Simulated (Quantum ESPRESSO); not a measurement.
A working Quantum ESPRESSO input for YZnPd (Pnma, 12 atoms in the cell) (DFT, LDA (PZ), plane waves, GBRV 1.5 ultrasoft (LDA) pseudopotentials):

```fortran
&CONTROL
 calculation = 'scf',
 prefix = 'yznpd',
 outdir = './tmp',
 pseudo_dir = './',
 tprnfor = .true.,
 tstress = .true.,
/
&SYSTEM
 ibrav = 8,
 celldm(1) = 13.245014818,
 celldm(2) = 0.58327198329,
 celldm(3) = 1.16201547733,
 nat = 12,
 ntyp = 3,
 ecutwfc = 50,
 ecutrho = 400,
 occupations = 'smearing',
 smearing = 'cold',
 degauss = 0.019992,
/
&ELECTRONS
 conv_thr = 1.0d-10,
/
ATOMIC_SPECIES
Y     88.9058  y_lda_v1.4.uspp.F.UPF
Zn    65.3800  zn_lda_v1.uspp.F.UPF
Pd   106.4200  pd_lda_v1.4.uspp.F.UPF
ATOMIC_POSITIONS {bohr}
Y     0.610727633    1.931361515    4.763333422
Y    12.634287185    5.794084546   10.627578795
Y     6.011779776    5.794084546   12.458789530
Y     7.233235042    1.931361515    2.932122686
Zn    8.438796291    1.931361515    8.697558403
Zn    4.806218527    5.794084546    6.693353814
Zn   11.428725936    5.794084546    1.002102294
Zn    1.816288882    1.931361515   14.388809922
Pd    3.349266897    1.931361515    9.500502293
Pd    9.895747921    5.794084546    5.890409924
Pd    3.273240512    5.794084546    1.805046185
Pd    9.971774306    1.931361515   13.585866032
K_POINTS {automatic}
3 5 3  0 0 0
```

The run converged in 14 iterations: free energy E − TS -40981.7465 eV; Fermi level (on the code's own zero) 13.56 eV; pressure -6.21 GPa; largest force (vector length) 0.041 eV/Å. Each of these slips is then made, one at a time:

(1)
```diff
- ibrav = 8,
- celldm(1) = 13.245014818,
- celldm(2) = 0.58327198329,
- celldm(3) = 1.16201547733,
- nat = 12,
+ ibrav = 0,
+ nat = 13,
+Zn    8.535511389    2.066881290    8.358265743
+CELL_PARAMETERS {angstrom}
+   7.008960000     0.000000000     0.000000000
+   0.000000000     4.088130000     0.000000000
+   0.000000000     0.000000000     8.144520000
```

(2)
```diff
  degauss = 0.019992,
-/
 &ELECTRONS
```

Problem. What happens in each case?

Solution. 
(1) One Zn atom entered twice, the second copy slightly displaced from the first. The run converged in 27 iterations without an error; against the sound input the pressure goes from -6.21 to 6479 GPa.

(2) A namelist without its closing slash. The program stopped before any SCF iteration.
```
Error in routine  read_namelists (1):
bad line in namelist &system: "&ELECTRONS" (error could be in the previous line)
```

The starting cell comes from a database of computed structures (which also holds hypothetical and non-ambient phases and stackings), without a prior relaxation at this level. Spin polarisation is off. In the base run, with a pressure of about -6 GPa the cell is away from its equilibrium volume at this level.

Left out of this page: 2 runs of the series outside the window shown, repeating another row's setting, or not comparable; 1 run of the series unsound by tests on forces, stress, charge or solver warnings.
